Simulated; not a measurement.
# How far PBE and r2SCAN part for NbN, x(Y) = 0.333, 6 atoms, I4/mmm

Consider NbN in the rock salt structure (space group Fm-3m, No. 225; a = 4.4213 Å).

(Cell as relaxed with PBE.)

Levels (PAW): PBE (420 eV, without spin-orbit coupling); r2SCAN (500 eV, no SOC).

Each level relaxes its own structure.

```
base                      PBE    r2SCAN
-------------------  --------  --------
volume per atom      10.80 Å³  10.73 Å³
lattice parameter a   4.421 Å   4.411 Å
band gap                 zero      zero
```

Now apply this change: a fraction x = 0.333 of the Nb sites is given to Y, ordered in a cell of 6 atoms (starting symmetry I4/mmm) and fully relaxed.

```csv
quantity,PBE,r2SCAN
volume per atom,11.98 Å³,[?]
band gap,zero,[?]
```

Q: Given the PBE results, estimate those of r2SCAN.

A: 
- volume per atom, r2SCAN: 11.91 Å³
- band gap, r2SCAN: zero

PBE's volume per atom lies 0.07 Å³ above r2SCAN's (0.6 %); the two agree on the band gap. Neither level is exact; r2SCAN is the comparison here, not a measurement.

Each cell is one ordered arrangement of few atoms, which overstates ordering effects compared with a random alloy. No phonon test of stability was made. All final runs are without spin polarisation. The zero or small gap of YN can change with the level of theory.
